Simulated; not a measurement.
## Band gap of zinc-blende LiF (model structure) at several levels of theory

No measured value is used here.

```
level (code)         value (eV)  cell (Å³/atom)
-------------------  ----------  --------------
LDA               7.95            9.30
PBE               7.65           10.39
PBEsol            7.67           10.02
PBE-D3(BJ)        7.88            9.95
rVV10             7.50           10.05
r²SCAN            8.66            9.87
PBE0             10.87            9.87
```

Computed values are for a static lattice.  LDA, PBE, PBEsol, PBE-D3(BJ), rVV10, r²SCAN, PBE0: the gap is read on the k mesh or supercell of the run alone and can be too large. Values are at the level's own relaxed cell; PBE0 at the r²SCAN cell. K meshes differ between the levels. The program's density-functional and Hartree–Fock values are scalar-relativistic unless marked +SOC, with PAW data made under PBE.

A model structure was made by putting elements into a prototype or built by hand; it is no filed structure, need not be a known phase, and can be a saddle point held by its symmetry.

The program is an electronic-structure code.
